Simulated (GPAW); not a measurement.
Quick settings and what they miss: CdSe (P6_3mc, 8 atoms in the cell)

Self-consistent single point.

```xyz
8
Lattice="4.4068 0.0000 0.0000 -2.2034 3.8164 0.0000 0.0000 0.0000 14.4267" Properties=species:S:1:pos:R:3 pbc="T T T"
Cd     0.0000     0.0000     0.0000
Cd     0.0000     0.0000     7.2133
Cd     2.2034     1.2721    10.8226
Cd     0.0000     2.5443     3.6093
Se     0.0000     0.0000    11.7168
Se     0.0000     0.0000     4.5034
Se     2.2034     1.2721     8.1264
Se     0.0000     2.5443     0.9131
```

Method: PBE, GPAW PAW datasets PBE (gpaw-data 1.0.1) (plane waves; GPAW 25.7.0).

Base settings: mode = pw; ecut = 550 eV; xc = PBE; kpts = 4 4 1; mesh shift (steps) = 0 0 0; occupations.name = fermi-dirac; occupations.width = 0.136 eV; nbands = -16; convergence.density = 1e-05 e/electron; symmetry.symmorphic = false; symmetry.tolerance = 0.0005; maxiter = 100.

Tight run (finer mesh or higher cutoff; not a proven limit): ecut: 550 eV → 770 eV; kpts: 4 4 1 → 6 6 2; convergence.density: 1e-05 e/electron → 2e-07 e/electron; convergence.energy: default → 1e-11 eV/electron; convergence.eigenstates: default → 1e-15. It gave Fermi level (on the code's own zero) 3.31 eV; pressure -1.00 GPa; largest force (vector length) 0.077 eV/Å.

Quick runs, as changes from the base:
- A: the base itself
- B: ecut: 550 eV → 440 eV; xc: PBE → LDA; kpts: 4 4 1 → 2 2 2; occupations.name: fermi-dirac → methfessel-paxton; occupations.width: 0.136 eV → 0.272 eV; convergence.density: 1e-05 e/electron → 0.0002 e/electron; occupations.order: default → 1; convergence.energy: default → 1e-05 eV/electron; and 1 further keys; potentials: GPAW PAW datasets LDA (gpaw-data 1.0.1) [LDA (Perdew-Wang 92)]
- C: ecut: 550 eV → 385 eV; kpts: 4 4 1 → 4 4 4

Energies are extrapolated to zero smearing width, which holds to low order in the width alone.

Dashes: energy of B, another energy zero; time of B, under 30 s.

† marks runs with another functional, U, potentials or spin treatment: their distance from the tight run is not a convergence error alone.

The count of work is k-points × plane waves × bands × iterations; it is no time. Core times come from one kind of shared machine and are given to one figure; runs under 30 s give none.

The starting cell was generated: these elements placed on a structure prototype, without a prior relaxation; it need not be a known phase or ordering of this composition. Its lattice was rescaled by a random factor within 2.5 % of one. The run gives no clean gap (levels at the Fermi energy touch, overlap or are partly filled at this smearing), which alone does not show that the compound is a metal. Without a gap this mesh is coarse (it stands for a supercell whose shortest vector is 14 Å).

```csv
run,energy less tight (meV/atom),largest miss in a force vector (eV/Å),count of work / tight,core time / tight (rough)
A,15.6,0.017,0.069,0.1
B†,–,0.267,0.047,–
C,83.5,0.014,0.12,0.1
```

Among the runs at the tight run's level, the energy misses run from 15.6 to 83.5 meV/atom.

Left out of this page: 3 runs of the series outside the window shown, repeating another row's setting, or not comparable.
